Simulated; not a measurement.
Consider ZrO2 (space group Pnma, No. 62; a = 7.646 Å, b = 3.425 Å, c = 5.394 Å; a cell from a computed database, its experimental status unchecked). Axes: x, y, z lie along a, b, c of the conventional cell.

Calculations: PBEsol, no spin-orbit coupling.

Base values:

```
Property              Result
-------------------  -------
Band gap             4.14 eV
Smallest direct gap  4.32 eV
```

It is then changed as follows: the cell is stretched by 2.70 % along y with no lateral relaxation, atoms relaxed at fixed cell.

Q: What does the calculation give for the band gap, smallest direct gap, stress and energy relative to the base after the change?

A: The band gap drops by 0.13 eV, from 4.14 eV to 4.01 eV; the smallest direct gap falls by 0.11 eV (4.32 eV → 4.21 eV); the stress (xx, yy, zz, yz, xz, xy; compression positive) comes out as (-3.08, -7.27, -1.81, 0.00, 0.00, 0.00) GPa; the energy rises by 7.4 meV/atom.

The cells carry an imposed strain or load. Whether these cells are dynamically stable was not tested. This is not the structure that ZrO2 has at room temperature and ambient pressure.
